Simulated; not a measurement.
Amorphous Hf18O37Sr

The cell was made by melting and quenching with the CHGNet potential and then relaxed with DFT. O atoms were pushed apart under 1.9 Å during the dynamics, to hinder bonds among them. The hot cell started wider than the set density and was brought back towards it in steps. It is the lowest in DFT energy of 2 quenches. It is a model cell: composition and starting density were chosen by hand, and all elements were melted together. No dispersion term was used.

Methods: PBE, scalar-relativistic without spin-orbit coupling; r2SCAN, scalar-relativistic without spin-orbit coupling; HSE06, scalar-relativistic without spin-orbit coupling. Geometry, pressure, stress and energy are those of the PBE run. Its sampling: a 2×2×2 Γ-centred mesh; Fermi-Dirac width 0.02 eV; no spin polarisation. Other functionals are single points at the zone centre (r2SCAN at 500 eV; exact exchange cut at the cell's faces), free to take moments where seeds were set. At PBE the levels at the filled edge of the gap are localised (band-tail or defect states).

- Number of atoms in the cell: 56
- Density (volume relaxed, without dispersion): 8.87 g/cm³
- Volume per atom: 13.02 Å³
- Pressure on a 2×2×2 Γ-centred mesh: 0.05 GPa
- Largest force and stress component on that mesh (the relaxation ran on the zone centre alone): 0.10 eV/Å and 0.1 GPa
- Energy relative to HfO2 (P2_1/c) + SrHfO3 (I4/mcm) (lowest mix at this level among the phases computed, not always the ambient ones): 0.166 eV/atom
- Level gap on a 2×2×2 Γ-centred mesh (PBE): 3.83 eV
- Level gap at the zone centre (PBE): 3.90 eV
- Level gap at the zone centre (r2SCAN): 4.38 eV
- Level gap at the zone centre (HSE06): 5.51 eV

Neighbours within Hf-Hf 3.34 Å, Hf-O 2.78 Å, Hf-Sr 3.76 Å, O-O 1.58 Å, O-Sr 3.13 Å, Sr-Sr 4.18 Å count as bonded. Two cations that share two anions don't count as bonded, nor two that share one unless they lie closer than Hf-Hf 3.25 Å, Hf-Sr 3.66 Å, Sr-Sr 4.07 Å.

- Mean coordination of Hf by anions: 6.50 (11 with 6, 5 with 7, 2 with 8)
- Mean coordination of O: 3.35 (2 with 2, 20 with 3, 15 with 4)
- Mean coordination of Sr by anions: 7.00 (1 with 7)
- Mean Hf-O bond: 2.156 Å (spread 0.124 Å, 117 counted)
- Mean O-Sr bond: 2.659 Å (spread 0.178 Å, 7 counted)

Its density started from a set value of 8.83 g/cm³. The quench (nominally 450 K/ps over its main leg) was far faster than any real one, so the model tends to hold more defects than a real film. One small periodic cell is one sample of the glass; other quenches scatter about these values. Volume and shape were free in the relaxation.
